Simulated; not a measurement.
The parent structure is TiB2 (space group P6/mmm, No. 191; a = 3.0324 Å, c = 3.2238 Å; relaxed with 0.1 eV smearing). Axes: x lies along a and z along c of the hexagonal cell.

Level of theory: PBE (plane waves to 420 eV, PAW, without spin-orbit coupling).

For the base:

The pressure is 0.0 GPa. The band gap comes out as zero and the shortest interatomic distance comes out as 1.751 Å.

It is then changed as follows: uniaxial strain ε_zz = −2.00 %, all other strain components held at zero; the atoms relax in the strained cell.

Q: How does this affect the pressure?

A: The pressure (mean of the normal stresses, compression positive) goes from zero to 4.7 GPa.

Q: Estimate the effect on the energy relative to the base.

A: The energy increases by 5.0 meV/atom.

Q: What happens to the band gap?

A: The band gap is still zero.

Q: What happens to the shortest interatomic distance?

A: The shortest interatomic distance remains 1.751 Å.

Whether these cells are dynamically stable was not tested. All final runs are without spin polarisation.

The program is a code for electronic structure.
